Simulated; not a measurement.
**Short convergence ladders for a (001) slab of Zr (cut from a parent of space group no. 194; 4 atoms in the cell)**

```
Zr
1.0
    3.24615     0.00000     0.00000
   -1.62308     2.81125     0.00000
    0.00000     0.00000    21.76362
Zr
4
Direct
  0.66667   0.33333   0.32164
  0.33333   0.66667   0.44054
  0.66667   0.33333   0.55945
  0.33333   0.66667   0.67836
```

Base method: PBE (plane waves, PAW).

Base settings: basis.ecutwfc = 420 eV; kpoints.mp_grid.grid = 11 11 1; hamiltonian.xc = pbe; hamiltonian.pseudopotentials = {kind: paw} (the program's default PAW files); scf.occupations.method = gaussian; scf.occupations.width = 0.1 eV.

The count of work is k-points × plane waves × bands × iterations; it is no time. Core times come from one kind of shared machine, to one figure; runs under 30 s give none.

**The plane-wave cutoff**

The mesh stays at the base's, so the ladder's end is converged at best in this setting alone.

Only quantities that move along the ladder and can be compared are tabulated.

```tsv
basis.ecutwfc	free energy less the last step's (meV/atom)	largest difference of a force vector from the last step's (eV/Å)	count of work / last
210 eV	823.24	0.019	0.12
250 eV	165.52	0.013	0.16
295 eV	20.24	0.007	0.21
355 eV	1.66	0.001	0.26
420 eV	0.40	0.000	0.36
505 eV	0.08	0.000	0.46
630 eV	0.03	0.000	0.57
840 eV	0.00	0.000	1.0
```

Coarsest basis.ecutwfc that holds the forces within 0.005 eV/Å of the last step, with all finer ones: 355 eV, at 0.26 of the last step's count of work; the step before is off by 0.007 eV/Å.

Coarsest basis.ecutwfc that holds the free energy within 0.5 meV/atom of the last step, with all finer ones: 420 eV, at 0.36 of the last step's count of work; the step before is off by 1.7 meV/atom.

**The depth of the relaxed slab**

On the (001) slab of Zr (cut from a parent of space group no. 194; 2 atoms in the cell), and deeper slabs.

In this ladder: relax = atoms; relax.f_tol = 0.02 eV/Å.

Surface energy = (E_slab − N e_bulk)/2A, with e_bulk from the bulk crystal on its finest mesh (392 k-points); errors per atom of slab and bulk, whose meshes differ, grow with N.

The mesh stays at the base's, so the ladder's end is converged at best in this setting alone.

Only quantities that move along the ladder and can be compared are tabulated.

| atoms | surface energy (J/m²) | relaxation steps | core time / last (rough) |
|---|---|---|---|
| 2 | 1.509 | 5 | – |
| 6 | 1.586 | 5 | 0.2 |
| 8 | 1.582 | 5 | 0.4 |
| 10 | 1.578 | 6 | 1 |

Smallest size that holds the surface energy within 0.05 J/m² of the last step, with all finer ones: 6, at about 0.2 of the last step's time; the step before is off by 0.068 J/m².

On the base run: the starting cell has typed, rounded lattice constants, without a prior relaxation at this level. The slab is cut from that crystal, and its faces are unrelaxed. Its lattice was rescaled by up to half a per cent.

Keys are those of the program.
